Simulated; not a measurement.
The parent structure is LaOF (space group P4/nmm, No. 129; a = 4.0401 Å, c = 5.7779 Å; a cell from a computed database, its experimental status unchecked).

The change: an isotropic linear strain of +2.27 %; the atoms relax in the strained cell.

Levels (PAW): PBEsol (420 eV, scalar-relativistic without spin-orbit coupling); r2SCAN (500 eV, no spin-orbit coupling); HSE06 (420 eV, no spin-orbit coupling).

One geometry, relaxed with PBEsol, under each level:

```csv
level,band gap,lowest conduction level above the VBM at special points,pressure
PBEsol,4.51 eV,A 4.51 eV; M 4.66 eV; Γ 4.69 eV; X 4.76 eV,-6.68 GPa
r2SCAN,…,…,…
HSE06,6.33 eV,A 6.43 eV; M 6.33 eV; Γ 6.41 eV,–
```

Give the withheld r2SCAN results.


- r2SCAN, band gap: 5.01 eV
- r2SCAN, lowest conduction level above the VBM at special points: A 5.02 eV; M 5.12 eV; Γ 5.29 eV; X 5.31 eV
- r2SCAN, pressure: -4.10 GPa

Single points use the geometry relaxed with PBEsol. Their cutoffs differ, which shifts pressures a little. HSE06 gaps are upper bounds (no full band path). Whether these cells are dynamically stable was not tested.
